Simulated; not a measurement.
Start from ZrO₂ (space group P4_2/nmc, No. 137).

```yaml
crystal:
  lattice:
    - [3.62082, 0.00000, 0.00000]
    - [0.00000, 3.62082, 0.00000]
    - [0.00000, 0.00000, 5.28425]
  atoms:
    - { symbol: Zr, position: [0.00000, 0.00000, 0.00000] }
    - { symbol: Zr, position: [0.50000, 0.50000, 0.50000] }
    - { symbol: O, position: [0.00000, 0.50000, 0.19251] }
    - { symbol: O, position: [0.00000, 0.50000, 0.69251] }
    - { symbol: O, position: [0.50000, 0.00000, 0.30749] }
    - { symbol: O, position: [0.50000, 0.00000, 0.80749] }
```

Cartesian axes are those of the cell as printed.

Calculations: Kohn–Sham DFT with the PBE functional, run with PAW and 420 eV plane waves, no spin-orbit coupling, earlier PAW set.

Strains are applied to the cell and any free atomic positions relax.

One change was made to it. Results:

```json
[
 {"quantity": "band gap", "base": "4.04 eV", "after": "4.12 eV"},
 {"quantity": "pressure (mean of the normal stresses, compression positive)", "base": "0.00 GPa", "after": "6.45 GPa"},
 {"quantity": "energy relative to the base (free energy F)", "base": "0 meV/atom", "after": "+7.6 meV/atom"},
 {"quantity": "electron mass", "base": "2.3 mₑ along c, 0.61 mₑ across (at Γ)", "after": "2.2 mₑ along c, 0.61 mₑ across (at Γ)"}
]
```

Q: Which of these changes matches the shifts?
A) uniaxial strain ε_yy = +4.63 %
B) isotropic strain −1.14 %
C) isotropic strain −1.88 %

A: B, isotropic strain −1.14 %. For comparison, the energy relative to the base in the other runs: isotropic strain −1.88 % gives +21 meV/atom; uniaxial strain ε_yy = +4.63 % gives +23 meV/atom.

Effective masses come from finite differences of ±0.01 Å⁻¹. No phonon test of stability was made. This is not the structure that ZrO2 has at room temperature and ambient pressure.
